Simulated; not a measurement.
A 120-atom cell of Ga vacancy + 1 H in alpha Ga2O3, charge −2, off equilibrium (a step of a relaxation). The numbers are results of PBE, PAW (plane waves to 420 eV), not measurements. 2×2×2 Γ-centred k-points, no spin polarisation. The relaxation began from host sites, with small random moves. Other starts of this defect can end lower.

```
120
Lattice="10.116 0.000 0.000 -5.058 8.760 0.000 0.000 0.000 13.623" Properties=species:S:1:pos:R:3 pbc="T T T"
Ga     0.007     0.030     4.806
Ga     0.001     0.000     8.768
Ga     0.022    -0.005    11.642
Ga    -0.038     2.924     0.338
Ga    -0.002     2.897     4.218
Ga     0.005     2.926     7.107
Ga     0.000     2.922    11.055
Ga     2.513     1.461     2.575
Ga     2.539     1.455     6.497
Ga     2.527     1.463     9.386
Ga     2.531     1.421    13.281
O     -0.755     1.389     3.467
O     -1.753     3.049    10.219
O     -0.780     1.605    12.489
O     -1.540     2.954     5.713
O      1.625     0.005     3.487
O      0.762     1.323    10.229
O      0.768     1.573     5.701
O     -0.763     4.256    12.486
O      1.767     0.138     7.964
O      0.989     1.489     1.125
O      1.543     2.920    12.490
O      0.796     4.253     5.687
O      3.286     0.116     1.100
O      1.768     2.789     7.953
O      3.519    -0.005    10.215
O      1.763     3.028     3.409
O      4.059     1.465     7.960
O      3.276     2.758     1.151
Ga    -2.546     4.399     1.978
Ga    -2.544     4.381     4.821
Ga    -2.529     4.378     8.772
Ga    -2.527     4.373    11.665
Ga    -2.564     7.327     0.332
Ga    -2.500     7.299     4.240
Ga    -2.536     7.298     7.111
Ga    -2.518     7.277    11.043
Ga     0.003     5.836     2.579
Ga    -0.006     5.838     6.499
Ga     0.007     5.830     9.389
Ga    -0.005     5.838    13.334
O     -3.296     5.694     3.442
O     -4.291     7.442    10.221
O     -3.289     5.970    12.457
O     -4.066     7.311     5.705
O     -0.984     4.399     3.411
O     -1.754     5.688    10.207
O     -1.769     5.977     5.669
O     -3.284     8.660    12.480
O     -0.761     4.505     7.945
O     -1.519     5.819     1.138
O     -1.003     7.301    12.486
O     -1.710     8.625     5.723
O      0.776     4.488     1.123
O     -0.771     7.159     7.955
O      1.003     4.381    10.218
O     -0.746     7.427     3.414
O      1.540     5.847     7.952
O      0.768     7.163     1.130
Ga     5.068    -0.002     1.966
Ga     5.086     0.006     4.833
Ga     5.056    -0.002     8.765
Ga     5.043    -0.010    11.658
Ga     5.049     2.924     0.331
Ga     5.079     2.920     4.220
Ga     5.067     2.924     7.117
Ga     5.057     2.918    11.057
Ga     7.658     1.404     2.503
Ga     7.599     1.454     6.493
Ga     7.590     1.454     9.393
Ga     7.584     1.418    13.290
O      4.304     1.334     3.402
O      3.302     3.057    10.223
O      4.290     1.597    12.475
O      3.537     2.912     5.686
O      6.595    -0.004     3.443
O      5.823     1.331    10.207
O      5.827     1.598     5.684
O      4.308     4.265    12.494
O      6.821     0.137     7.947
O      6.023     1.469     1.138
O      6.589     2.908    12.496
O      5.823     4.242     5.688
O      8.297     0.170     1.096
O      6.817     2.783     7.952
O      8.579     0.001    10.224
O      6.843     3.019     3.399
O      9.121     1.469     7.965
O      8.344     2.796     1.141
Ga     2.538     4.380     1.971
Ga     2.546     4.370     4.838
Ga     2.537     4.380     8.771
Ga     2.540     4.385    11.678
Ga     2.547     7.305     0.345
Ga     2.527     7.258     4.232
Ga     2.532     7.300     7.117
Ga     2.523     7.295    11.050
Ga     5.081     5.944     2.572
Ga     5.060     5.846     6.493
Ga     5.056     5.839     9.396
Ga     5.042     5.839    13.319
O      1.748     5.692     3.411
O      0.760     7.433    10.208
O      1.758     5.984    12.496
O      0.993     7.303     5.693
O      4.076     4.387     3.410
O      3.297     5.702    10.223
O      3.276     5.956     5.713
O      1.743     8.637    12.450
O      4.298     4.517     7.951
O      3.516     5.803     1.101
O      4.065     7.270    12.473
O      3.336     8.629     5.699
O      5.813     4.512     1.153
O      4.287     7.168     7.967
O      6.055     4.378    10.214
O      4.261     7.352     3.492
O      6.590     5.840     7.956
O      5.839     7.137     1.095
H      0.467     0.659     1.362
```

Which atoms (counted from 1) feel the largest forces, and how much energy is released by the end of this relaxation?


| atom | Fx | Fy | Fz | size (eV/Å) |
|---|---|---|---|---|
| Ga1 | 0.00 | -0.55 | -2.26 | 2.32 |
| Ga101 | 0.88 | 0.79 | 0.97 | 1.53 |
| Ga8 | -0.25 | -1.17 | 0.75 | 1.41 |
| Ga68 | 1.09 | -0.52 | 0.54 | 1.32 |
| Ga98 | -0.13 | 1.05 | -0.41 | 1.13 |
| Ga34 | -0.63 | -0.81 | 0.46 | 1.13 |
Relaxation lowers the energy by 0.84 eV.
